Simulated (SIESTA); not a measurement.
**One base run on TiN (Fm-3m, 2 atoms in the cell) and variants with one or two settings moved**

```xyz
2
Lattice="0.0000 2.1645 2.1645 2.1645 0.0000 2.1645 2.1645 2.1645 0.0000" Properties=species:S:1:pos:R:3 pbc="T T T"
Ti     0.0000     0.0000     0.0000
N      2.1645     2.1645     2.1645
```

Base run A: LDA PW92, numerical atomic orbitals DZP, PseudoDojo LDA standard norm-conserving potentials (rewritten from UPF to PSML) in SIESTA 5.4.2, self-consistent single point.

Its settings: XC.functional = LDA; XC.authors = PW92; potentials = PseudoDojo LDA standard; PAO.BasisSize = DZP; PAO.EnergyShift = 0.01 Ry; MeshCutoff = 400 Ry; kgrid.MonkhorstPack = 17 17 17 shifted by 0.5 0.5 0.5; OccupationFunction = FD; ElectronicTemperature = 0.1 eV; MaxSCFIterations = 150; SCF.Mixer.Method = Broyden; SCF.Mixer.Weight = 0.1; SCF.Mixer.History = 8; SCF.DM.Tolerance = 1.0E-05.

The starting cell comes from a database of computed structures (which also holds hypothetical and non-ambient phases and stackings), without a prior relaxation at this level. Its lattice was rescaled by a random factor within 2.5 % of one. Spin polarisation is off except in run C, which starts from a small moment on Ti and comes to the same energy and pressure as run A. With an odd number of electrons in the cell, a run without spin polarisation has to be a metal. Values carry the incompleteness of an atom-centred basis. In the base run, with a pressure of about -30 GPa the cell is away from its equilibrium volume at this level.

ΔF is the free energy per atom less that of run A. A dash stands where there is no value to compare (another energy zero or no entropy term, no result, no spin, no clean gap, or a mesh too coarse for one). Total energies depend on the potentials, the functional and any Hubbard or dispersion term, so they are compared only between runs that share all of them.

Run A gave: pressure (GPa) -29.74; basis size 32.

Runs:
- B: lattice scaled by 1.03; MeshCutoff: 400 Ry → 240 Ry
- C: parallel starting moments (0.25 0 μB); Spin: default → polarized; DM.InitSpin: default → [1 +0.25, 2 +0.00]
- D: MaxSCFIterations: 150 → 300; SCF.Mixer.Weight: 0.1 → 0.2
- E: PAO.SplitNorm: default → 0.1
- F: PAO.BasisSize: DZP → SZ

**Question.** What does run F change against A?

**Answer.** The pressure goes from -29.74 to -47.77 GPa.

**Question.** What does run B change against A?

**Answer.** The free energy rises by 217 meV/atom and the pressure goes from -29.74 to -43.04 GPa.

**Question.** What does run E change against A?

**Answer.** The free energy rises by 6.3 meV/atom and the pressure goes from -29.74 to -28.63 GPa.

```tsv
run	ΔF (meV/atom)	pressure (GPa)	basis size
A	0.00	-29.74	32
B	217.2	-43.04	32
C	0.00	-29.74	32
D	0.00	-29.74	32
E	6.3	-28.63	32
F	–	-47.77	14
```
